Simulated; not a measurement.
ZnSe held on (001) BeTe takes an in-plane strain of -1.20 % and relaxes by +1.34 % along the normal; a/√2 of the free crystal is 4.054 Å.

The numbers are results of PBE (plane waves to 420 eV, PAW), not measurements. No spin–orbit coupling. Its k-point mesh 8×8×6, Fermi–Dirac width 0.01 eV.

### Question
Find the Poisson ratio that this response implies and the critical thickness by Matthews and Blakeslee for 60° dislocations in a single layer, h = b (1 − ν/4) [ln(h/b) + 1] / [4π f (1 + ν)].

### Answer
ε⊥/ε∥ = −2ν/(1 − ν) gives ν = 0.36 (an average over this finite strain, with about 0.1 % of mesh error in the strains). With b = a/√2 = 4.05 Å and f = 0.0120, iteration ends at h ≈ 69 Å. The formula is an equilibrium bound; grown layers often stay strained beyond it.
